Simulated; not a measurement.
Base system: PbI₂ in the CdI2 type structure (space group P-3m1, No. 164; a = 4.4389 Å, c = 6.7413 Å; layered). Axes: x lies along a and z along c of the hexagonal cell.

It is then changed as follows: uniaxial stress, 1 GPa compression along z, with the cell and atoms free to relax against it.

Levels (PAW): PBEsol-D3(BJ) (420 eV, spin-orbit coupling left out); r2SCAN (500 eV, spin-orbit coupling left out); HSE06 (420 eV, spin-orbit coupling left out).

One geometry, relaxed with PBEsol-D3(BJ), under each level:

```tsv
level	band gap	lowest conduction level above the VBM at special points	electron mass	hole mass
PBEsol-D3(BJ)	1.82 eV	A 1.82 eV; Γ 2.19 eV; M 2.53 eV; L 3.03 eV	0.87 mₑ along k, 0.21 mₑ across (at A)	0.61 mₑ along k, 0.31 mₑ across (at A)
r2SCAN	___	___	___	___
HSE06	2.59 eV	A 2.59 eV; Γ 2.93 eV; M 3.30 eV	–	–
```

Problem. Give the withheld r2SCAN results.

Solution. 
- r2SCAN, band gap: 2.29 eV
- r2SCAN, lowest conduction level above the VBM at special points: A 2.29 eV; Γ 2.60 eV; M 2.98 eV; L 3.46 eV
- r2SCAN, electron mass: 1.1 mₑ along k, 0.23 mₑ across (at A)
- r2SCAN, hole mass: 0.65 mₑ along k, 0.32 mₑ across (at A)

Single points use the geometry relaxed with PBEsol-D3(BJ). HSE06 gaps are upper bounds (no full band path). Spin-orbit coupling, missing from the scalar runs, can matter with I and Pb. Load acts through the strain it causes; cell and atoms are relaxed under it. Masses are band curvatures over ±0.01 Å⁻¹ around the edge. Along k means along the line from Γ to the band edge. Beyond what the load breaks, stability against distortions was not tested.
